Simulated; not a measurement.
# How well does each level of theory give the formation enthalpy of NiAs-type CoSb?

Reference value: -0.217 ± 0.04 eV/atom (measured, 298 K, copied from a table, unchecked, no zero-point or thermal correction; as tabulated in Wang et al. (2021), doi:10.1038/s41598-021-94550-5).

```tsv
level (code)	value (eV/atom)	difference (eV/atom)
LDA	-0.247	-0.030
PBE	-0.136	+0.081
PBEsol	-0.206	+0.011
r²SCAN	-0.034	+0.183
```

Once the reference is moved by up to 0.100 eV/atom (a margin picked here for doubts on the reference and the settings, and for temperature and zero-point motion) and values within 0.010 eV/atom count as equal, the nearest can be PBEsol (+0.011 eV/atom), LDA (-0.030 eV/atom) or PBE (+0.081 eV/atom). Farthest off among the levels in the table: r²SCAN (+0.183 eV/atom). Within the reference's own bar: LDA, PBEsol.

The measured value isn't corrected to a static lattice, so vibrations enter the comparison.  Density-functional levels without +SOC have no spin–orbit coupling, which shifts binding energies of heavy elements. PBE: an element that serves as reference has a cell well above its measured volume. CoSb was started without magnetic moments and no magnetic order was tried for it, while hcp Co was started ferromagnetic; a magnetic state of CoSb, if lower at some level, would make that level's value more negative. Each level is taken at its own relaxed cell. The cutoff is 560 eV for r²SCAN and 520 eV for the other levels, with the same k meshes throughout. The program's density-functional and Hartree–Fock values are scalar-relativistic unless marked +SOC, with PAW data made under PBE.

Differences are worked out from the printed values.

The program is a quantum-chemistry and plane-wave code.
